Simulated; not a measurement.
A periodic cell of LiH (rock salt) whose third vector is tilted, so that it holds one planar fault; atoms relaxed along the normal.

```yaml
crystal:
  lattice:
    - [4.00704, 0.00000, 0.00000]
    - [0.00000, 2.83340, 0.00000]
    - [0.00000, 1.88894, 14.16702]
  atoms:
    - { symbol: Li, position: [0.00000, 0.37435, 0.93848] }
    - { symbol: H, position: [0.50000, 0.37507, 0.93739] }
    - { symbol: Li, position: [0.50000, 0.45899, 0.06152] }
    - { symbol: H, position: [0.00000, 0.45826, 0.06261] }
    - { symbol: Li, position: [0.00000, 0.89866, 0.15202] }
    - { symbol: H, position: [0.50000, 0.89819, 0.15271] }
    - { symbol: Li, position: [0.50000, 0.33042, 0.25437] }
    - { symbol: H, position: [0.00000, 0.33066, 0.25400] }
    - { symbol: Li, position: [0.00000, 0.76568, 0.35148] }
    - { symbol: H, position: [0.50000, 0.76554, 0.35169] }
    - { symbol: Li, position: [0.50000, 0.19936, 0.45096] }
    - { symbol: H, position: [0.00000, 0.19945, 0.45083] }
    - { symbol: Li, position: [0.00000, 0.63397, 0.54904] }
    - { symbol: H, position: [0.50000, 0.63389, 0.54917] }
    - { symbol: Li, position: [0.50000, 0.06766, 0.64852] }
    - { symbol: H, position: [0.00000, 0.06779, 0.64831] }
    - { symbol: Li, position: [0.00000, 0.50292, 0.74563] }
    - { symbol: H, position: [0.50000, 0.50267, 0.74600] }
    - { symbol: Li, position: [0.50000, 0.93468, 0.84798] }
    - { symbol: H, position: [0.00000, 0.93514, 0.84729] }
```

k-points: Γ-centred 7×9×2 mesh; occupations: Fermi-Dirac, 0.050 eV; spin polarisation not allowed. Scalar-relativistic, no spin-orbit coupling.

Task: By how much is the crystal slipped, and what fault energy does the program with PBE give against the unslipped cell?

Result: On the {110} plane the upper crystal moved by 8/12 of 1/2<110>, a shift of (0.00, 1.89) Å; the fault energy is 326 mJ/m² at the held height of the stack.
